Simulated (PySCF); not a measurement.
PySCF 2.14.0, WB97M-V/def2-tzvp, df: Nb(F)(Br)4 ([F][Nb]([Br])([Br])([Br])[Br]), 6 atoms. The geometry is a generated start, not checked to be a minimum at this level.

```python
import time
import numpy
from pyscf import lib
from pyscf import gto, scf, dft, mp, cc, sgx
lib.logger.TIMER_LEVEL = 4
t0 = time.perf_counter()

mol = gto.M(
    atom='''
Nb     0.10740000    -0.04260000    -0.05760000
F      1.60870000    -0.70440000    -0.81180000
Br    -0.48300000    -0.32000000     2.27040000
Br    -1.56410000     1.21630000    -1.24480000
Br    -1.04130000    -2.19070000    -0.63750000
Br     1.37220000     2.04140000     0.48140000
''',
    basis='def2-tzvp',
    ecp={'Nb': 'def2-tzvp'},
    max_memory=16000,
    verbose=4,
)
mf = dft.RKS(mol, xc='wb97m-v')
mf = mf.density_fit()
mf.chkfile = None
mf.kernel()
print('SCF converged:', mf.converged)
print('E(SCF) = %.10f' % mf.e_tot)
print('basis functions:', mol.nao_nr())
print('integrals held in memory:', getattr(mf, '_eri', None) is not None)
t1 = time.perf_counter()
print('wall of the SCF part: %.3f s' % (t1 - t0))
print('run ended')
```

Effective core potentials: those of the basis set, past Kr.

The program reports basis functions: 263, grid points: 118400.

Hardware: Arm Neoverse V2, 96 cores on 1 socket, no SMT, 1 L3 cache group.

Times are wall-clock medians of two to five runs, from launch to exit, with nothing else on the machine. Processes are pinned to neighbouring cores unless said otherwise. The build: PyPI wheel: OpenMP (GNU), a bundled serial OpenBLAS 0.3.3 under its C layer, NumPy's threaded OpenBLAS held to generic ARMv8 kernels, libcint, Libxc; another build can shift the numbers. Scratch files lie in a memory file system.

Started as
```bash
OMP_NUM_THREADS=32 OPENBLAS_NUM_THREADS=1 python -u run.py
```
(32 threads, 1 BLAS thread, mf.grids.level = 3 (default)) it takes 40 s and 17 Fock builds (products with the orbital Hessian counted alike).

Question: Estimate the wall time with mf.grids.level = 1.

Answer: About 36 s (2 runs within 1 %): 1.1× as fast. The grid goes from 118400 to 42800 points and the exchange-correlation step from 33 to 29 s. Change in the result: energy 0.79 meV/atom.
